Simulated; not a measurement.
Consider the following.

End structure of the (11-20) surface of wurtzite InN in its 1x1 cell (cut with top plane 2 In + 2 N, bottom plane 2 In + 2 N), outermost plane spacing 1.79 Å in the ideal cut:

```
CELL_PARAMETERS angstrom
      5.78732     0.00000     0.00000
      0.00000     6.20206     0.00000
      0.00000     0.00000    27.00000
ATOMIC_POSITIONS crystal
  In 0.51972 0.13491 0.30868
  In 0.01972 0.86509 0.30868
  N  0.37460 0.82695 0.29943
  N  0.87460 0.17305 0.29943
  In 0.49494 0.66416 0.36548
  In 0.99494 0.33584 0.36548
  N  0.37306 0.33325 0.36696
  N  0.87306 0.66675 0.36696
  In 0.49548 0.16562 0.43414
  In 0.99548 0.83438 0.43414
  N  0.37457 0.83157 0.43336
  N  0.87457 0.16843 0.43336
  In 0.49411 0.66707 0.50000
  In 0.99411 0.33293 0.50000
  N  0.37309 0.33351 0.50000
  N  0.87309 0.66649 0.50000
  In 0.49549 0.16562 0.56586
  In 0.99549 0.83438 0.56586
  N  0.37458 0.83157 0.56664
  N  0.87458 0.16843 0.56664
  In 0.49495 0.66415 0.63452
  In 0.99495 0.33585 0.63452
  N  0.37307 0.33324 0.63304
  N  0.87307 0.66676 0.63304
  In 0.51973 0.13490 0.69132
  In 0.01973 0.86510 0.69132
  N  0.37461 0.82694 0.70057
  N  0.87461 0.17306 0.70057
```

Model: 28-atom slab, In14N14, 10.7 Å thick at the start, 5x4x1 mesh, Fermi-Dirac 0.025 eV, dipole correction, all atoms relaxed; symmetry of the start imposed; no spin, no spin-orbit, no U.

**Question.** What surface energy (mean of both faces) does PBE run with an electronic-structure code give?

**Answer.** 1.25 J/m²
